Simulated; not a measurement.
Start from PbTiO₃ (space group P4mm, No. 99; a = 3.8604 Å, c = 4.2601 Å). Axes: x, y, z lie along a, b, c of the conventional cell.

It is then changed as follows: uniaxial stress, 1 GPa tension along z; all other stress components relax to zero.

Levels (PAW): PBEsol (420 eV, no spin-orbit coupling); r2SCAN (500 eV, no SOC); HSE06 (420 eV, spin-orbit coupling left out).

At the geometry relaxed with PBEsol, these levels gave the following band gaps, in shuffled order: (a) 1.79 eV, (b) 3.06 eV, (c) 2.15 eV.

Task: Match each gap to its level.

Result: (a) PBEsol; (b) HSE06; (c) r2SCAN.

Single points use the geometry relaxed with PBEsol. HSE06 gaps are upper bounds (no full band path). Spin-orbit coupling, missing from the scalar runs, can matter with Pb. Load acts through the strain it causes; cell and atoms are relaxed under it. Beyond what the load breaks, stability against distortions was not tested. All final runs are without spin polarisation.
